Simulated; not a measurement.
The parent structure is Ni in the fcc (Cu type) structure (space group Fm-3m, No. 225; a = 3.518 Å; ferromagnetic).

(Cell as relaxed with PBE.)

Levels (PAW): PBE (420 eV, no spin-orbit coupling); PBEsol (420 eV, without spin-orbit coupling).

Each level relaxes its own structure.

| base | PBE | PBEsol |
|---|---|---|
| volume per atom | 10.89 Å³ | 10.38 Å³ |
| lattice parameter a | 3.518 Å | 3.463 Å |
| band gap | zero | zero |
| largest site moment | 0.67 μB | 0.65 μB |

One thing is altered: a fraction x = 0.5 of the Ni sites is given to Cu, ordered in a cell of 4 atoms (starting symmetry C2/m) and fully relaxed.

| quantity | PBE | PBEsol |
|---|---|---|
| volume per atom | 11.36 Å³ | [?] |
| mixing energy (to 0.01 eV only: unlike meshes or grids) | +0.03 eV/atom | [?] |
| band gap | zero | [?] |

**Question.** Predict the PBEsol column.

**Answer.** 
- volume per atom, PBEsol: 10.78 Å³
- mixing energy (to 0.01 eV only: unlike meshes or grids), PBEsol: +0.03 eV/atom
- band gap, PBEsol: zero

PBE's volume per atom lies 0.575 Å³ above PBEsol's (5.3 %); the two agree on the mixing energy and band gap. Neither level is exact; PBEsol is the comparison here, not a measurement.

The magnetic state is the one reached from the starting moments; the real material's order can differ, and small cells can't hold many antiferromagnetic ones. These are small ordered cells, not random alloys; other orderings at the same x differ. Whether these cells are dynamically stable was not tested. Starting moments died away, wholly or in part, for x(Cu) = 0.5, 4 atoms, C2/m; another magnetic solution may exist. Spin-polarised in the final run: PBE CuNi, PBE base, PBEsol CuNi and PBEsol base; the other runs are not.
